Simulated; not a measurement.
The parent structure is TiO2 in the rutile structure (space group P4_2/mnm, No. 136; a = 4.643 Å, c = 2.964 Å). Axes: x, y, z lie along a, b, c of the conventional cell.

The values are results of DFT with PBE, PAW potentials and a 420 eV plane-wave cutoff, scalar-relativistic without spin-orbit coupling, not measurements.

One change was made to it. Results:

The electron mass (principal values) goes from 0.58, 1.2, 1.2 mₑ to 0.54, 1.1, 1.1 mₑ; the energy rises by 17 meV/atom; the mean gap deformation potential ΔEg/Δln V comes out as -1.0 eV.

**Question.** Name the change that was made.
A. isotropic strain −1.57 %
B. isotropic strain +5.44 %
C. biaxial strain +0.74 %, plane normal [001]
D. biaxial strain −1.19 %, plane normal [001]
E. biaxial strain −0.95 %, plane normal [001]

**Answer.** A, isotropic strain −1.57 %. For comparison, the electron mass in two of the other runs: biaxial strain −1.19 %, plane normal [001] gives 0.58, 1.2, 1.2 mₑ; biaxial strain −0.95 %, plane normal [001] gives 0.58, 1.2, 1.2 mₑ.

Masses are band curvatures over ±0.01 Å⁻¹ around the edge. Relaxations keep the symmetry of their start, so a distortion to a lower symmetry or another phase is not found. So far from ambient conditions the real material may have changed phase. Run without spin polarisation: TiO2.
